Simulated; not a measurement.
ZnSe (I-4m2), PBEsol with spin-orbit coupling, rigid bands: Condition of this run: biaxial stress xx = yy = -2 GPa (compression positive) (the target of the relaxation). band gap 0.93 eV, N_c = 6.87e17 cm⁻³ and N_v = 6.34e18 cm⁻³ at 300 K, conductivity masses along x (a = (0.00, 2.89, 2.72) Å; b = (2.89, 0.00, 2.72) Å; c = (2.89, 2.89, 0.00) Å) of 0.0969 mₑ (electrons) and 0.631 mₑ (holes). Take k_BT = 0.02585 eV.

Question: What thermal injection velocity √(2k_BT/πm) limits a ballistic channel along the direction named?

Answer: 1.73e7 cm/s for electrons and 6.77e6 cm/s for holes, a ratio of √(m_h/m_e) = 2.55, for dilute carriers.

Question: Find the intrinsic carrier density and the intrinsic Fermi level.

Answer: n_i = √(N_c N_v) exp(−E_g/2k_BT) = 2.09e18 × exp(−17.99) = 3.2e10 cm⁻³. The level lies (k_BT/2) ln(N_v/N_c) = 29 meV from mid-gap (positive towards the conduction band). Each 0.1 eV added to the gap lowers n_i by a factor of 6.9.

Question: What built-in voltage has an abrupt junction with N_A = 1e16 and N_D = 1e17 cm⁻³, all dopants ionised?

Answer: V_bi = E_g/e − (k_BT/e) ln(N_c N_v/(N_A N_D)) = 0.93 − 0.02585 × 8.38 = 0.71 V. It follows the computed gap one for one.

Rigid, parabolic bands with the computed gap, which PBEsol puts far too low for ZnSe: the real intrinsic density is many orders of magnitude lower and the built-in voltage higher; masses take one relaxation time for all states.
